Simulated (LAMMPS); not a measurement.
Symmetric tilt boundaries about [1-10] in Au (fcc) at 0 K, each the lowest of many starting structures.

Method: classical force field (static), pair style meam, file library.meam (library.meam-Au), run in LAMMPS.

### Question
Order these cases (rotation (°): 130, boundary plane [3, 3, 2]; 109, boundary plane [1, 1, 1]; 70.5, boundary plane [1, 1, 2]) by energy, lowest first.

### Answer
109 (0.027 J/m²), 70.5 (0.354 J/m²), 130 (0.507 J/m²)

Caution: the potential MEAM library.meam-Au is a first-neighbour MEAM set with a 4 Å cutoff, used here without a parameter file and away from the static properties it was fitted to.

Caution: for some boundaries under three starts reached the lowest energy, so a lower structure may have been missed.
